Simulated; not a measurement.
Consider this model of molten IGZO (In12Ga12Zn12O48). The frame is taken from the liquid, at a set temperature of 2300 K (mean kinetic temperature of the stretch 2403 K), run with the CHGNet potential and a short-range wall. O atoms were pushed apart under 1.9 Å during the dynamics, to hinder bonds among them. The volume is set by the preparation, not predicted. It is a model cell: composition and starting density were chosen by hand, and all elements were melted together. Levels lie close to the Fermi energy in this frame, and no moments were tried. The stretch lasted under a few ps.

```
GaInZnO4
1.0
   10.23044     0.00000     0.00000
    0.00000    10.23044     0.00000
    0.00000     0.00000    10.23044
In Ga Zn O
12 12 12 48
Direct
  0.21726   0.45336   0.72444
  0.50221   0.95475   0.79089
  0.18228   0.36860   0.01726
  0.13359   0.89420   0.73490
  0.62452   0.61612   0.68154
  0.10946   0.46371   0.36850
  0.32443   0.70861   0.23123
  0.79686   0.90040   0.67428
  0.80783   0.40809   0.93578
  0.33817   0.98223   0.03401
  0.46614   0.40299   0.23166
  0.56822   0.01384   0.49481
  0.99628   0.64801   0.16537
  0.66181   0.11587   0.26480
  0.96284   0.35048   0.62010
  0.50701   0.51857   0.96295
  0.22828   0.12691   0.52232
  0.36128   0.72355   0.55691
  0.68819   0.81501   0.00694
  0.49148   0.23985   0.99608
  0.65392   0.61381   0.32226
  0.98264   0.16889   0.82157
  0.32514   0.10148   0.25327
  0.93897   0.68025   0.50757
  0.97198   0.90796   0.04598
  0.12935   0.86215   0.35488
  0.71689   0.12550   0.94161
  0.18349   0.71439   0.88922
  0.57632   0.25579   0.69361
  0.91574   0.15005   0.43447
  0.39299   0.36604   0.52692
  0.02429   0.12622   0.20918
  0.76533   0.85429   0.29492
  0.95205   0.66852   0.81369
  0.74180   0.35573   0.53398
  0.85033   0.36607   0.23493
  0.15519   0.28100   0.84627
  0.05199   0.18699   0.62054
  0.28043   0.92772   0.21919
  0.20741   0.74666   0.44172
  0.59538   0.32871   0.90702
  0.11203   0.07591   0.37062
  0.63263   0.23855   0.13939
  0.76832   0.92937   0.45995
  0.42621   0.10782   0.89169
  0.20424   0.35689   0.54631
  0.81855   0.55415   0.82305
  0.95061   0.96653   0.80491
  0.01482   0.84388   0.22097
  0.88997   0.48705   0.09971
  0.37722   0.41016   0.03727
  0.74329   0.66841   0.51598
  0.50966   0.73385   0.37976
  0.64913   0.42905   0.64218
  0.11137   0.33579   0.20628
  0.95865   0.73033   0.99048
  0.26679   0.96805   0.56222
  0.54519   0.82081   0.64653
  0.51319   0.99363   0.28879
  0.31033   0.49141   0.39929
  0.91611   0.35858   0.44422
  0.51433   0.60467   0.17448
  0.70440   0.98964   0.09799
  0.43383   0.19710   0.62359
  0.99781   0.52855   0.63773
  0.48984   0.86518   0.97540
  0.28763   0.76179   0.72920
  0.17805   0.62064   0.14294
  0.00072   0.09526   0.00852
  0.33784   0.23034   0.37613
  0.19333   0.88431   0.93107
  0.18125   0.52939   0.88845
  0.66233   0.06401   0.74924
  0.76097   0.87980   0.87867
  0.98831   0.78733   0.65322
  0.29239   0.17986   0.08545
  0.66210   0.42633   0.29969
  0.82665   0.30009   0.76483
  0.72726   0.70959   0.18817
  0.56129   0.68336   0.86688
  0.71002   0.18414   0.51070
  0.95608   0.60427   0.34256
  0.84810   0.13366   0.26946
  0.40159   0.55281   0.61553
```

All values below come from PBE, scalar-relativistic without spin-orbit coupling (plane waves to 420 eV, PAW). Sampling: the zone centre alone; Fermi-Dirac width 0.1 eV; no spin polarisation. One k-point is coarse where levels lie close to the Fermi energy, as here: forces can move by some tenths of an eV/Å on a denser mesh.

Problem. What static pressure (without the ions' kinetic part) does the frame have on this sampling and cutoff?

Solution. 4.31 GPa

Problem. Which atoms bear the largest forces, and how large is the r.m.s. force component?

Solution. Ga20 (6.25 eV/Å along [-0.69, -0.50, 0.53]), Ga19 (6.06 eV/Å along [-0.61, -0.25, 0.75]), O41 (6.04 eV/Å along [0.52, 0.69, -0.51]), Zn35 (5.41 eV/Å along [0.41, -0.04, -0.91]), O40 (5.07 eV/Å along [0.54, -0.75, 0.38]), O54 (4.96 eV/Å along [-0.75, 0.21, 0.62]), Zn26 (4.61 eV/Å along [-0.28, 0.93, -0.24]), In4 (4.09 eV/Å along [0.35, 0.78, -0.52]). The r.m.s. component is 1.57 eV/Å.
